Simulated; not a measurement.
Take C in the diamond structure (space group Fd-3m, No. 227) as the base.

```
CELL_PARAMETERS angstrom
      0.00000     1.77690     1.77690
      1.77690     0.00000     1.77690
      1.77690     1.77690     0.00000
ATOMIC_POSITIONS crystal
  C  0.00000 0.00000 0.00000
  C  0.25000 0.25000 0.25000
```

Cartesian axes are those of the cell as printed.

All numbers come from PBEsol, no SOC.

Before the change:

The band gap is 4.03 eV.

Perturbation: tensile biaxial strain of 1.00 % in the plane normal to [001], as in epitaxy on a mismatched substrate; the out-of-plane cell vector and the atoms relax.

Problem. What happens to the in-plane stress, ratio −ε⊥/ε∥ and band gap?

Solution. The mean in-plane stress (compression positive) amounts to -11.3 GPa; the ratio −ε⊥/ε∥ comes out as 0.26; the band gap shrinks by 0.36 eV, from 4.03 eV to 3.67 eV.

Stability against distortions was not tested.
